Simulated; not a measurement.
**A computed series for hypothetical zinc blende LaN: response to strain**

Base system: LaN in the zinc blende structure (space group F-43m, No. 216; a = 5.613 Å; a hypothetical phase, not in the database extracts checked). Axes: x, y, z lie along the cube axes.

Strains are applied to the cell and any free atomic positions relax; under biaxial strain the out-of-plane vector relaxes too.

Method: PBE (PAW, scalar-relativistic without spin-orbit coupling).

Candidates:
(a) isotropic strain +4.73 %
(b) isotropic strain −4.23 %
(c) biaxial strain +0.53 %, plane normal [111], relaxed out of plane

Notes on the quantities. energy relative to the base: free energy F.

Q: Order them by energy relative to the base, lowest first.

A: (c) biaxial strain +0.53 %, plane normal [111], relaxed out of plane (+0.5 meV/atom), (a) isotropic strain +4.73 % (+106 meV/atom), (b) isotropic strain −4.23 % (+107 meV/atom)

Whether these cells are dynamically stable was not tested.
